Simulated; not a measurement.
## HgTe: element substitutions

Base system: HgTe in the zinc blende structure (space group F-43m, No. 216; a = 6.5728 Å).

Each row replaces one element on all its sites; cell and atoms are relaxed.

Level of theory: r2SCAN (PAW, no spin-orbit coupling).

```json
[
 {"change": "base", "shortest interatomic distance": "284.6 pm", "density": "7.68 g/cm³"},
 {"change": "Te → H", "shortest interatomic distance": "214.8 pm", "density": "10.97 g/cm³"},
 {"change": "Te → Sb", "shortest interatomic distance": "279.2 pm", "density": "7.99 g/cm³"},
 {"change": "Hg → Pd", "shortest interatomic distance": "259.7 pm", "density": "7.21 g/cm³"},
 {"change": "Hg → Au", "shortest interatomic distance": "(withheld)", "density": "(withheld)"}
]
```

Question: What belongs in the blanks?

Answer: 
- Hg → Au, shortest interatomic distance: 268.9 pm
- Hg → Au, density: 9.00 g/cm³

Stability against distortions to lower symmetry was not tested. As relaxed here, HgH, HgSb, PdTe and AuTe are hypothetical phases, not in the database extracts checked. All final runs are without spin polarisation. An odd electron count without spin: HgH, HgSb and AuTe.
